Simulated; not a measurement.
**A computed series for RbCl: thickness series**

The reference is RbCl in the rock salt structure (space group Fm-3m, No. 225; a = 6.614 Å). Axes: x, y, z lie along the cube axes.

Free-standing slabs (2 atom(s) a layer) normal to the z axis with 15 Å of vacuum; in-plane cell held at bulk.

Calculations: r2SCAN (PAW; 500 eV plane waves; scalar-relativistic without spin-orbit coupling).

Notes on the quantities. layer's space group: with vacuum.

```tsv
change	band gap	thickness between the outermost nuclei	layer's space group	shortest interatomic distance
base	5.55 eV	–	–	3.307 Å
1 layer	5.35 eV	–	P4/mmm (No. 123)	3.307 Å
2 layers	5.51 eV	3.25 Å	P4/nmm (No. 129)	3.250 Å
3 layers	5.49 eV	6.58 Å	P4/mmm (No. 123)	3.278 Å
4 layers	5.49 eV	9.88 Å	P4/nmm (No. 129)	3.273 Å
5 layers	5.48 eV	13.19 Å	P4/mmm (No. 123)	3.275 Å
6 layers	5.48 eV	16.50 Å	P4/nmm (No. 129)	3.274 Å
7 layers	5.47 eV	19.81 Å	P4/mmm (No. 123)	3.274 Å
```

Gaps are read on the SCF mesh and a high-symmetry path. Stability against distortions was not tested.
